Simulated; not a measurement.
We consider Au2Pb (Fd-3m, No. 227, 6 atoms in the cell; start mp-19871), described by LDA (PAW).

Numerical settings: plane-wave cutoff 520 eV, 8×8×8 k mesh, Fermi–Dirac smearing 0.01 eV, scalar-relativistic PAW data made under PBE.

Cell (relaxed at this level):

```cif
data_Au4Pb2
_chemical_formula_sum 'Pb2 Au4'
_space_group_name_H-M_alt 'P 1'
_space_group_IT_number 1
_cell_length_a 5.57257
_cell_length_b 5.57257
_cell_length_c 5.57257
_cell_angle_alpha 60.000
_cell_angle_beta 60.000
_cell_angle_gamma 60.000
loop_
_space_group_symop_operation_xyz
  'x, y, z'
loop_
_atom_site_label
_atom_site_type_symbol
_atom_site_fract_x
_atom_site_fract_y
_atom_site_fract_z
_atom_site_occupancy
Pb1 Pb 0.25000 0.25000 0.25000 1
Pb2 Pb 0.00000 0.00000 0.00000 1
Au1 Au 0.62500 0.62500 0.12500 1
Au2 Au 0.62500 0.12500 0.62500 1
Au3 Au 0.62500 0.62500 0.62500 1
Au4 Au 0.12500 0.62500 0.62500 1
```

Task: What does this level give for the band gap, smallest direct gap on the k points sampled, direct gap at Γ and bulk modulus B0?

Result: 
* **band gap**: 0.02 eV on the 8×8×8 mesh alone (under three smearing widths; the bands may overlap between these k points, so this doesn't show a semiconductor rather than a semimetal)
* **smallest direct gap on the k points sampled**: 0.22 eV
* **direct gap at Γ**: 1.40 eV
* **bulk modulus B0**: 117 GPa

Note: the relaxation could not lower the start's symmetry, so the cell can be a saddle point above a distorted one; the bulk modulus is −V dP/dV from two relaxed cells at ±2 % in volume.

Spin–orbit coupling is not included; it can close the smallest gap of 0.02 eV.

Static lattice: no zero-point or thermal effects.

It cost roughly 80 core-seconds of CPU time.

A start named mp-… is a Materials Project structure, which need not be a measured phase.

The program is a quantum-chemistry and plane-wave code.
